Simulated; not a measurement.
**PbI2, pressure series**

Consider PbI2 in the CdI2 type structure (space group P-3m1, No. 164).

```
PbI2
1.0
    4.55848     0.00000     0.00000
   -2.27924     3.94776     0.00000
    0.00000     0.00000     6.97521
Pb I
1 2
Cartesian
  0.00000   0.00000   0.00000
  0.00000   2.63184   1.88939
  2.27924   1.31592   5.08582
```

Cell and atoms are relaxed at each pressure.

Level of theory: PBE-D3(BJ) (PAW, no SOC).

Computed cases, in order: 0 GPa (base); pressure 1.8 GPa; pressure 4.2 GPa; pressure 9 GPa; pressure 18 GPa; pressure 30 GPa; pressure 45 GPa; pressure 60 GPa.

Between which two neighbouring cases does the band gap open or close?

Between pressure 9 GPa (0.80 eV) and pressure 18 GPa (zero). The whole series: 0 GPa (base): 2.18 eV; pressure 1.8 GPa: 2.00 eV; pressure 4.2 GPa: 1.87 eV; pressure 9 GPa: 0.80 eV; pressure 18 GPa: zero; pressure 30 GPa: zero; pressure 45 GPa: zero; pressure 60 GPa: zero.

A case with no gap was solved on a k-mesh chosen for an insulator, which is coarse for it. From pressure 18 GPa on, c/a lies over 15 % above the base's, so the cell there is far from its starting form. With I and Pb present, leaving out spin-orbit coupling can change the band edges. Load acts through the strain it causes; cell and atoms are relaxed under it. Stability against distortions was not tested. Competing high-pressure phases were not computed. All final runs are without spin polarisation. A zero or small gap of PbI2 under pressure 18 GPa can be the functional's error rather than a property of the material.
